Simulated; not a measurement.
Subject: the strain energy of Cu, cell A over cell B. The value is E(A) − E(B), in meV per atom.

A: Cu (fcc, Fm-3m), 1 atom in the cell, strained: lattice held at the given values; spin state with PBE: run without spin, k-point mesh 18×18×18 on the run's own vectors.
```
CELL_PARAMETERS angstrom
      3.19524     0.00000     0.00000
      1.59762     2.76716     0.00000
      1.59762     0.92239     2.60890
ATOMIC_POSITIONS crystal
  Cu 0.00000 0.00000 0.00000
```

B: Cu (fcc, Fm-3m), 1 atom in the cell, strained: lattice held at the given values; spin state with PBE: run without spin, k-point mesh 22×22×22 on the run's own vectors.
```xyz
1
Lattice="2.5562 0.0000 0.0000 1.2781 2.2137 0.0000 1.2781 0.7379 2.0871" Properties=species:S:1:pos:R:3 pbc="T T T"
Cu     0.0000     0.0000     0.0000
```

All numbers come from an electronic-structure code, plane waves with PAW, its PAW set soft_1, cutoff 420 eV, 500 eV for r2SCAN. The structures are at rest with PBE+D3(BJ), within the held lattices; other levels are single points on them. Neutral cells; Fermi-Dirac smearing of at most 0.10 eV in the solids, energies taken to zero width. The lattices are those relaxed with PBE+D3(BJ) or held as stated, so at other levels the solids can be strained, which adds to the spread. A dispersion term (D3(BJ), or D4 for r2SCAN) was computed beside these levels and is taken off wherever the name lacks it. Nuclei at rest; no vibrational terms. No phonons were computed, so the higher form may be unstable once its symmetry is let go.

What is the computed value (r2SCAN)?

1417 meV/atom for A less B, so Cu (fcc, Fm-3m) (B) lies lower.

What do the other levels give, and how wide is the spread?


| Level | value (meV/atom) | less r2SCAN |
|---|---|---|
| PBE | 1184 | -233 |
| PBE+D3(BJ) | 1466 | 49 |

The levels span 282 meV/atom, from PBE (1184) to PBE+D3(BJ) (1466).
